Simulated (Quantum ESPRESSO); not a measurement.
# Several settings converged on a (001) slab of Lu (cut from a parent of space group no. 194; 2 atoms in the cell)

```
CELL_PARAMETERS angstrom
      3.48250     0.00000     0.00000
     -1.74125     3.01593     0.00000
      0.00000     0.00000    16.76120
ATOMIC_POSITIONS crystal
  Lu 0.66667 0.33333 0.58237
  Lu 0.33333 0.66667 0.41763
```

Base method: PBE, PSlibrary PAW (PBE) pseudopotentials (plane waves; Quantum ESPRESSO).

Base settings: ecutwfc = 50 Ry; ecutrho = 400 Ry; occupations = smearing; smearing = gauss; degauss = 0.0073499 Ry; mixing_mode = local-TF; potentials = {Lu: Lu.pbe-spdn-kjpaw_psl.1.0.0.UPF}; K_POINTS = automatic 5 5 1 0 0 0; conv_thr = 1e-10 Ry; mixing_beta = 0.3.

The count of work is k-points × plane waves × bands × iterations; it is no time. Core times come from one kind of shared machine, to one figure; runs under 30 s give none.

**The vacuum**

The mesh stays at the base's, so the ladder's end is converged at best in this setting alone.

Only quantities that move along the ladder and can be compared are tabulated.

| vacuum between outermost atoms (Å) | free energy less the last step's (meV/atom) | largest difference of a force vector from the last step's (eV/Å) | count of work / last |
|---|---|---|---|
| 3.0 | -616.16 | 0.660 | 0.060 |
| 5.0 | -193.77 | 0.569 | 0.088 |
| 14.0 | -0.07 | 0.000 | 0.41 |
| 30.0 | 0.00 | 0.000 | 1.0 |

Smallest vacuum between outermost atoms (Å) that holds the free energy within 1 meV/atom of the last step, with all finer ones: 14.0, at 0.41 of the last step's count of work; the step before is off by 190 meV/atom.

Smallest vacuum between outermost atoms (Å) that holds the forces within 0.02 eV/Å of the last step, with all finer ones: 14.0, at 0.41 of the last step's count of work; the step before is off by 0.57 eV/Å.

**The k-point mesh**

Only quantities that move along the ladder and can be compared are tabulated.

| K_POINTS | free energy less the last step's (meV/atom) | largest difference of a force vector from the last step's (eV/Å) | count of work / last | core time / last (rough) |
|---|---|---|---|---|
| automatic 2 2 1 0 0 0 | -533.35 | 0.271 | 0.018 | 0.2 |
| automatic 4 4 1 0 0 0 | 39.25 | 0.129 | 0.038 | 0.3 |
| automatic 5 5 1 0 0 0 | -18.88 | 0.029 | 0.067 | 0.2 |
| automatic 28 28 1 0 0 0 | 0.00 | 0.000 | 1.0 | 1 |

Coarsest K_POINTS that holds the forces within 0.02 eV/Å: not settled: the last two steps still differ by 0.029 eV/Å, over half the tolerance, so the ladder does not show it.

Coarsest K_POINTS that holds the free energy within 5 meV/atom: not settled: the last two steps still differ by 19 meV/atom, over half the tolerance, so the ladder does not show it.

**The plane-wave cutoff**

Moved along: ecutrho.

The mesh stays at the base's, so the ladder's end is converged at best in this setting alone.

Only quantities that move along the ladder and can be compared are tabulated.

| ecutwfc | free energy less the last step's (meV/atom) | largest difference of a force vector from the last step's (eV/Å) | count of work / last | core time / last (rough) |
|---|---|---|---|---|
| 25 Ry | 647.34 | 0.015 | 0.15 | 0.1 |
| 30 Ry | 166.63 | 0.001 | 0.19 | 0.2 |
| 50 Ry | 17.30 | 0.000 | 0.40 | 0.3 |
| 100 Ry | 0.00 | 0.000 | 1.0 | 1 |

Coarsest ecutwfc that holds the forces within 0.005 eV/Å of the last step, with all finer ones: 30 Ry, at 0.19 of the last step's count of work and about 0.2 of the last step's time; the step before is off by 0.015 eV/Å.

Coarsest ecutwfc that holds the free energy within 5 meV/atom: not settled: the last two steps still differ by 17 meV/atom, over half the tolerance, so the ladder does not show it.

On the base run: the starting cell has typed, rounded lattice constants, without a prior relaxation at this level. The slab is cut from that crystal, and its faces are unrelaxed. Its lattice was rescaled by up to half a per cent. Without a gap this mesh is coarse (it stands for a supercell whose shortest in-plane vector is 17 Å).
